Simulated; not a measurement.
Start from InAs in the zinc blende structure (space group F-43m, No. 216; a = 6.1863 Å). Axes: x, y, z lie along the cube axes.

The values are results of an electronic-structure code, PBE, PAW, cutoff 420 eV, no spin-orbit coupling, not measurements.

Strains are applied to the cell and any free atomic positions relax; under biaxial strain the out-of-plane vector relaxes too.

One change was made to it. Results:

| quantity | base | after |
|---|---|---|
| energy relative to the base (free energy F) | 0 meV/atom | +6.1 meV/atom |
| pressure (mean of the normal stresses, compression positive) | 0.0 GPa | -1.0 GPa |
| shortest interatomic distance | 2.679 Å | 2.698 Å |

Question: Which of these changes matches the shifts?
A) biaxial strain −0.73 %, plane normal [001], relaxed out of plane
B) strain tensor (xx, yy, zz, yz, xz, xy) = (−1.85, −2.70, +0.20, −0.47, +1.34, −0.47) %
C) tensor shear ε_yz = −3.82 %
D) biaxial strain +2.26 %, plane normal [001], relaxed out of plane
E) uniaxial strain ε_yy = +1.54 %

Answer: D, biaxial strain +2.26 %, plane normal [001], relaxed out of plane. For comparison, the energy relative to the base in the other runs: uniaxial strain ε_yy = +1.54 % gives +1.5 meV/atom; strain tensor (xx, yy, zz, yz, xz, xy) = (−1.85, −2.70, +0.20, −0.47, +1.34, −0.47) % gives +13 meV/atom; tensor shear ε_yz = −3.82 % gives +18 meV/atom; biaxial strain −0.73 %, plane normal [001], relaxed out of plane gives +0.7 meV/atom.

A case with no gap was solved on a k-mesh chosen for an insulator, which is coarse for it. Whether these cells are dynamically stable was not tested. All final runs are without spin polarisation.
